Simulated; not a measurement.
The parent structure is Ni$_{3}$Sn$_{4}$ (space group C2/m, No. 12; non-magnetic).

```
Ni3Sn4
1.0
    6.15365    -2.04983     0.00000
    6.15365     2.04983     0.00000
   -1.37363     0.00000     5.08993
Ni Sn
3 4
Direct
  0.00000   0.00000   0.00000
  0.78393   0.78393   0.66394
  0.21607   0.21607   0.33606
  0.57245   0.57245   0.31293
  0.42755   0.42755   0.68707
  0.82848   0.82848   0.18808
  0.17152   0.17152   0.81192
```

Cartesian axes are those of the cell as printed.

Level of theory: DFT with PBE, PAW potentials and a 420 eV plane-wave cutoff, spin-orbit coupling left out, earlier PAW set.

Before the change:

The pressure comes out as 0.0 GPa and the volume per atom comes out as 18.34 Å³. The band gap is zero.

The change: biaxial strain −0.19 %, plane normal [001], relaxed out of plane (Cartesian); in-plane vectors clamped, the third vector and the atoms free.

**Question.** What happens to the pressure?

**Answer.** The pressure (mean of the normal stresses, compression positive) goes from zero to 0.2 GPa.

**Question.** How does this affect the volume per atom?

**Answer.** The volume per atom falls by 0.04 Å³, from 18.34 Å³ to 18.30 Å³.

**Question.** What does the calculation give for the band gap after the change?

**Answer.** The band gap remains zero.

No phonon test of stability was made. Starting moments died away, wholly or in part, for the base; another magnetic solution may exist. All final runs are without spin polarisation.
